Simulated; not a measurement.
Terminations of the (110) face of MnP-type NiSi against the chemical potential of Ni. Δμ(Ni) runs from -1.01 eV (Si-rich) to 0 (Ni-rich), a span set by the bulk's formation energy; reservoirs: fcc Ni, ferromagnetic, silicon. Values are surface energies in J/m², without vibrational terms. Labels give the top and bottom planes; other terminations than these are not in the comparison.

Level of theory: PBE (plane waves to 420 eV, PAW).

```
Δμ(Ni) (eV)  Si / Si (stoichiometric)  2 Ni / 2 Ni (excess 2 Ni)  Si / Si (excess 2 Si)
-----------  ------------------------  -------------------------  ---------------------
-1.01                            1.83                       2.18                   1.49
-0.81                            1.83                       2.09                   1.58
-0.60                            1.83                       2.00                   1.67
-0.40                            1.83                       1.90                   1.77
-0.20                            1.83                       1.81                   1.86
0.00                             1.83                       1.72                   1.95
```
